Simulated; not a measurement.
We look at the surface energy of the Sb(1 0 -1 -2) slab, the mean of its two faces. Reaction: 12 Sb (R-3m) → cell A.

Cell A: a slab of Sb (R-3m) cut along (1 0 -1 -2), 12 atoms, rectangular cell of 4.32 × 4.45 Å (19.2 Å²), symmetry Pmna within 0.02 Å, 15.2 Å thick under 17 Å of vacuum, in-plane vectors held at the crystal's; planes from bottom to top: Sb2 × 6; all atoms within 0.5 Å of the crystal's sites, but the whole film has rearranged: its planes are flat, where the crystal's are buckled, and have drawn together in pairs, so the surface energy is that of this thin film and may differ from a thick crystal's; the cell is too small to show a wider reconstruction; spin state with PBE: run without spin, k-point mesh 7×7×1.
```
Sb
1.0
    4.32384     0.00000     0.00000
    0.00000     4.44860     0.00000
    0.00000     0.00000    31.70624
Sb
12
Cartesian
  2.16192   0.64232   8.25964
  0.00000   2.56270   8.25968
  0.00000   2.84025  11.18983
  2.16192   0.36423  11.18974
  2.16192   0.63508  14.33717
  0.00000   2.57093  14.33702
  0.00000   2.85847  17.36922
  2.16192   0.34571  17.36907
  2.16192   0.61656  20.51650
  0.00000   2.58915  20.51642
  0.00000   2.86669  23.44657
  2.16192   0.33847  23.44660
```

Reference: Sb (R-3m), 2 atoms in the cell, the relaxed perfect crystal repeated, atoms not moved again, k-point mesh 7×7×10 on the run's own vectors.

Computed with an electronic-structure code (plane waves, PAW), its PAW set soft_1, cutoff 420 eV, 500 eV for r2SCAN. The structures are at rest with PBE+D3(BJ), within the held lattices; other levels are single points on them. HSE06 runs on coarser k-point meshes, mended by the PBE difference between the two meshes. Neutral cells; Fermi-Dirac smearing of at most 0.05 eV in the solids, energies taken to zero width. The lattices are those relaxed with PBE+D3(BJ), so at other levels the solids can be strained, which adds to the spread. A dispersion term (D3(BJ), or D4 for r2SCAN) was computed beside these levels and is taken off wherever the name lacks it. Space groups of crystals are read within 0.01 Å. No zero-point or thermal terms. The structures are the rest points that the relaxations reached, not proven lowest. The runs are scalar-relativistic, without spin-orbit coupling. No correction for cell size.

Q: Give the value at the level r2SCAN+D4.

A: 0.38 J/m², for 12 Sb (R-3m) → cell A.

Q: What do the other levels give, and how wide is the spread?

A: 
```
Level   value (J/m²)  less r2SCAN+D4
------  ------------  --------------
PBE             0.23           -0.15
r2SCAN          0.27           -0.11
HSE06           0.27           -0.11
```

The levels shown span 0.15 J/m², from PBE (0.23) to r2SCAN+D4 (0.38).

The program is an electronic-structure code.
